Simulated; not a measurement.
```yaml
crystal:
  lattice:
    - [5.31828, 5.12482, 5.14384]
    - [-5.31515, 5.09627, -5.11870]
    - [-5.33383, 5.12155, 5.16322]
  atoms:
    - { symbol: Zr, position: [0.14969, 0.51431, 0.60786] }
    - { symbol: Zr, position: [0.14632, 0.01165, 0.10682] }
    - { symbol: Hf, position: [0.65372, 0.51707, 0.10007] }
    - { symbol: Hf, position: [0.64469, 0.01122, 0.60326] }
    - { symbol: Hf, position: [0.84883, 0.49649, 0.38558] }
    - { symbol: Zr, position: [0.85135, 0.99612, 0.88727] }
    - { symbol: Hf, position: [0.35380, 0.50070, 0.88128] }
    - { symbol: Zr, position: [0.35066, 0.99539, 0.38677] }
    - { symbol: Zr, position: [0.36995, 0.26106, 0.64045] }
    - { symbol: Hf, position: [0.36875, 0.76985, 0.13408] }
    - { symbol: Hf, position: [0.86415, 0.26262, 0.13336] }
    - { symbol: Zr, position: [0.86627, 0.76293, 0.63477] }
    - { symbol: Hf, position: [0.63182, 0.74644, 0.35449] }
    - { symbol: Zr, position: [0.63389, 0.24814, 0.85365] }
    - { symbol: Hf, position: [0.13328, 0.74810, 0.85446] }
    - { symbol: Ce, position: [0.13456, 0.26022, 0.35385] }
    - { symbol: O, position: [0.22106, 0.34200, 0.52365] }
    - { symbol: O, position: [0.21440, 0.84022, 0.01155] }
    - { symbol: O, position: [0.71808, 0.34136, 0.00839] }
    - { symbol: O, position: [0.71517, 0.84126, 0.50837] }
    - { symbol: O, position: [0.78819, 0.52531, 0.62101] }
    - { symbol: O, position: [0.78322, 0.02316, 0.12609] }
    - { symbol: O, position: [0.29686, 0.54432, 0.10305] }
    - { symbol: O, position: [0.28388, 0.02412, 0.62685] }
    - { symbol: O, position: [0.09922, 0.08713, 0.87759] }
    - { symbol: O, position: [0.09989, 0.57576, 0.37524] }
    - { symbol: O, position: [0.59811, 0.08582, 0.37418] }
    - { symbol: O, position: [0.60107, 0.58521, 0.87520] }
    - { symbol: O, position: [0.89765, 0.77295, 0.26031] }
    - { symbol: O, position: [0.90041, 0.27389, 0.76068] }
    - { symbol: O, position: [0.39779, 0.77713, 0.75429] }
    - { symbol: O, position: [0.40950, 0.27651, 0.26118] }
    - { symbol: O, position: [0.59737, 0.48826, 0.38241] }
    - { symbol: O, position: [0.59338, 0.98821, 0.88250] }
    - { symbol: O, position: [0.09561, 0.48877, 0.88095] }
    - { symbol: O, position: [0.09547, 0.97964, 0.37825] }
    - { symbol: O, position: [0.40439, 0.27369, 0.85978] }
    - { symbol: O, position: [0.40210, 0.77067, 0.35869] }
    - { symbol: O, position: [0.88899, 0.27152, 0.35771] }
    - { symbol: O, position: [0.90489, 0.77288, 0.85722] }
    - { symbol: O, position: [0.61868, 0.23692, 0.60938] }
    - { symbol: O, position: [0.61760, 0.73621, 0.10950] }
    - { symbol: O, position: [0.11843, 0.24169, 0.10125] }
    - { symbol: O, position: [0.11872, 0.73798, 0.60991] }
    - { symbol: O, position: [0.38728, 0.52941, 0.63007] }
    - { symbol: O, position: [0.38174, 0.02297, 0.13118] }
    - { symbol: O, position: [0.88252, 0.52598, 0.12863] }
    - { symbol: O, position: [0.86656, 0.01274, 0.64091] }
```

Computed with PBE (plane waves to 420 eV, PAW). No spin–orbit coupling; the runs are not spin-polarised; PBE gaps are too small against experiment; cerium has no Hubbard term. Its k-point mesh 3×3×3, Fermi–Dirac width 0.01 eV.

**Question.** Give the composition and order of this alloy cell, and its volume, bond lengths and gap.

**Answer.** A 48-atom cell of (Hf,Zr,Ce)OO started in the polar orthorhombic (Pca2_1) structure, site fractions Hf 0.500, Zr 0.438, Ce 0.062, short-range order -0.01 among the nearest mixed sites of the first mixed sublattice (0 is random, a negative value favours unlike neighbours), space group P1 at the end.
```
Item                                                                                             Value
--------------------------------------------------------  --------------------------------------------
volume per atom                                                                               11.66 Å³
Hf–O bonds (within 1.22 times the sum of covalent radii)  2.171 Å on average, from 2.026 to 2.341 (56)
O–Zr bonds (within 1.22 times the sum of covalent radii)  2.180 Å on average, from 2.035 to 2.323 (49)
Ce–O bonds (within 1.22 times the sum of covalent radii)   2.389 Å on average, from 2.141 to 3.018 (8)
PBE gap over the mesh and listed points off it                                                 1.94 eV
```
